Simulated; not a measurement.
Given:

```
C
1.0
    2.59127     0.00000     0.00000
    0.00000     2.59127     0.00000
    1.29563    -1.29563     1.76915
C
2
Cartesian
  0.00000   0.00000   0.00000
  2.59127   1.29563   0.88458
```

No spin polarisation.

Method: r2SCAN, no spin-orbit coupling. Settings: 16×16×16 k-points, 0.05 eV Fermi–Dirac smearing.

Question: Predict the hole mass, space group, in-plane stress and smallest direct gap.

Answer: The hole mass comes out as 0.47 mₑ out of plane, 0.26 mₑ in plane (at Γ) and the space group is I4_1/amd (No. 141). The mean in-plane stress (compression positive) is -31.6 GPa and the smallest direct gap comes out as 5.11 eV.

The cells carry an imposed strain or load. Masses are band curvatures over ±0.01 Å⁻¹ around the edge. Stability against distortions was not tested. The cell was made from C in the diamond structure (space group Fd-3m, No. 227) by this change: biaxial strain +2.93 %, plane normal [001], relaxed out of plane.
